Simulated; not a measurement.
**InSb under a change: In interstitial (started 2.87 Å from the nearest host atom), symmetric start**

Consider a 16-atom supercell of InSb in the zinc blende structure (space group F-43m, No. 216; a = 6.635 Å) at its relaxed geometry.

One thing is altered: a neutral In interstitial (started 2.87 Å from the nearest host atom), symmetric start, atoms relaxed at fixed cell.

Calculations: plane-wave PAW DFT at the PBE level (unnamed code 420 eV), without spin-orbit coupling. Γ-centred 5×5×5 mesh, Fermi–Dirac width 0.05 eV.

The pressure goes from zero to 2.9 GPa. The final site of the added atom is 4 Sb at 2.93 Å (tetrahedral).

Final structure:

```yaml
crystal:
  lattice:
    - [0.00000, 6.63461, 6.63461]
    - [6.63461, 0.00000, 6.63461]
    - [6.63461, 6.63461, 0.00000]
  atoms:
    - { symbol: Sb, position: [0.37769, 0.37769, 0.37769] }
    - { symbol: Sb, position: [0.37769, 0.37769, 0.86693] }
    - { symbol: Sb, position: [0.37769, 0.86693, 0.37769] }
    - { symbol: Sb, position: [0.37235, 0.87588, 0.87588] }
    - { symbol: Sb, position: [0.86693, 0.37769, 0.37769] }
    - { symbol: Sb, position: [0.87588, 0.37235, 0.87588] }
    - { symbol: Sb, position: [0.87588, 0.87588, 0.37235] }
    - { symbol: Sb, position: [0.87588, 0.87588, 0.87588] }
    - { symbol: In, position: [0.00000, 0.00000, 0.00000] }
    - { symbol: In, position: [0.99491, 0.99491, 0.50509] }
    - { symbol: In, position: [0.99491, 0.50509, 0.99491] }
    - { symbol: In, position: [0.99491, 0.50509, 0.50509] }
    - { symbol: In, position: [0.50509, 0.99491, 0.99491] }
    - { symbol: In, position: [0.50509, 0.99491, 0.50509] }
    - { symbol: In, position: [0.50509, 0.50509, 0.99491] }
    - { symbol: In, position: [0.50000, 0.50000, 0.50000] }
    - { symbol: In, position: [0.25000, 0.25000, 0.25000] }
```

In so small a cell the defect repeats every few ångströms: this is an ordered compound, not a dilute defect. The defect started on the symmetric site and kept its symmetry, so it may sit on a saddle. The final runs are not spin-polarised. The defect cell is not spin-polarised.
